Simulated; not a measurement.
Start from WS2 (space group P6_3/mmc, No. 194; a = 3.154 Å, c = 12.141 Å; layered, stacked along the Cartesian z axis). Axes: x lies along a and z along c of the hexagonal cell.

All numbers come from Kohn–Sham DFT with the PBE-D3(BJ) functional, run with PAW and 420 eV plane waves, without spin-orbit coupling.

It is then changed as follows: tensor shear ε_xz = +1.00 % (engineering shear γ = 0.0200); the atoms relax in the strained cell.

### Question
Predict the stress tensor and what it implies for the stiffness.

### Answer
Stress of the strained cell less that of the base (GPa, compression positive):
```
   0.00    0.00   -0.42
   0.00    0.02    0.00
  -0.42    0.00    0.06
```

Then −Δσ/γ with γ = 2ε = 0.0200 gives relaxed-ion elastic constants: C55 ≈ 21 GPa.

No phonon test of stability was made.
